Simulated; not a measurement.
A structure of (Zr,Ta)N alloy cell TaZr7N8 (rock salt start) off equilibrium:

```
CELL_PARAMETERS angstrom
      0.00000     4.57886     4.57886
      4.57886     0.00000     4.57886
      4.57886     4.57886     0.00000
ATOMIC_POSITIONS crystal
  Zr 0.00000 0.00000 0.00000
  Zr 0.00000 0.00000 0.50000
  Zr 0.00000 0.50000 0.00000
  Zr 0.00000 0.50000 0.50000
  Zr 0.50000 0.00000 0.00000
  Zr 0.50000 0.00000 0.50000
  Ta 0.50000 0.50000 0.00000
  Zr 0.50000 0.50000 0.50000
  N  0.25415 0.25415 0.24585
  N  0.25000 0.25000 0.75000
  N  0.25415 0.74585 0.24585
  N  0.25415 0.74585 0.75415
  N  0.74585 0.25415 0.24585
  N  0.74585 0.25415 0.75415
  N  0.75000 0.75000 0.25000
  N  0.74585 0.74585 0.75415
```

Method: PBE (plane waves to 420 eV, PAW). No spin–orbit coupling; the runs are not spin-polarised. Its k-point mesh 5×5×5, Fermi–Dirac width 0.05 eV.

Problem. What forces act on the atoms (eV/Å, in the order given), and what is the pressure?

Solution. 
| atom | Fx | Fy | Fz |
|---|---|---|---|
| Zr1 | 0.000 | 0.000 | 0.000 |
| Zr2 | 0.000 | 0.000 | 0.000 |
| Zr3 | 0.000 | 0.000 | 0.000 |
| Zr4 | 0.000 | 0.000 | 0.000 |
| Zr5 | 0.000 | 0.000 | 0.000 |
| Zr6 | 0.000 | 0.000 | 0.000 |
| Ta7 | 0.000 | 0.000 | 0.000 |
| Zr8 | 0.000 | 0.000 | 0.000 |
| N9 | 0.000 | 0.000 | 0.088 |
| N10 | 0.000 | 0.000 | 0.000 |
| N11 | -0.088 | 0.000 | 0.000 |
| N12 | 0.000 | 0.088 | 0.000 |
| N13 | 0.000 | -0.088 | 0.000 |
| N14 | 0.088 | 0.000 | 0.000 |
| N15 | 0.000 | 0.000 | 0.000 |
| N16 | 0.000 | 0.000 | -0.088 |

Pressure: -1.59 GPa.
